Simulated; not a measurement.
The (010) face of alpha gallium can be cut between different planes. Symmetric, stoichiometric slabs relaxed in the 1x1 cell (21.0 Å²): top plane 2 Ga, 1.45 Å over the next in the ideal cut; top plane 2 Ga, 2.42 Å over the next in the ideal cut.

Method: PBE (plane waves to 420 eV, PAW).

Task: Order them by surface energy (lowest first) at the level PBE.

Result: the cut with an outer spacing of 1.45 Å (0.84 J/m²), the cut with an outer spacing of 2.42 Å (0.90 J/m²)
